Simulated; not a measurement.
# Ru on the (0001) surface of wurtzite GaN (2x2 with 3 H on 4 top atoms; a constructed slab, bottom: 3 H on 4 bottom sites), one in a cell of 36 Å², started at the site 'bridge H-H (span 3.2 Å)'

Host crystal: wurtzite GaN, with a band gap (PBE, scalar-relativistic without spin-orbit coupling).

The numbers are results of PBE (plane waves to 420 eV, PAW), not measurements.

Slab: 47 atoms, 13.8 Å thick at the start with caps and adatoms under the adsorbate (thin: gaps and levels are the slab's own); k 4x4x1, smearing 0.01 eV, dipole-corrected; 23 atoms held, the rest relaxed; no symmetry held; spin-polarised, ending with about 2.0 μB a cell; orders that need a larger cell were not tried, no spin-orbit, no U, no dispersion correction. At the end it is bonded to 3 Ga + 3 H. In PBE it is, or lies within 0.03 eV of, the lowest of the starts that converged.

```
Quantity                                                                                                                                                          Result
--------------------------------------------------------------------------------------  --------------------------------------------------------------------------------
adsorption energy against an atom of hcp Ru                                                                                                                      3.01 eV
gap of the slab on its k-mesh                                                                                                                                    0.36 eV
highest filled level below the top vacuum level                                                                                                                  4.53 eV
change of the step from the bottom to the top vacuum level, against the clean slab                                                                              -0.73 eV
energy released by relaxation                                                                                                                                    1.70 eV
height of the binding atom over the mean of the host atoms within 0.3 Å of the top one                                                                           0.134 Å
magnetic moment of the cell                                                                                                                                      2.00 μB
nearest host atoms of the binding atom                                                                                             H at 1.74 Å, H at 1.74 Å, H at 1.74 Å
largest move of a host atom                                                                                                                                       0.31 Å
caution                                                                                 the clean host was not checked against rearrangement in a larger or rattled cell
note                                                                                                     in the relaxation the adsorbate left its starting site by 0.9 Å
```

A negative adsorption energy means that the adsorbate is more stable on the surface than in its reference.
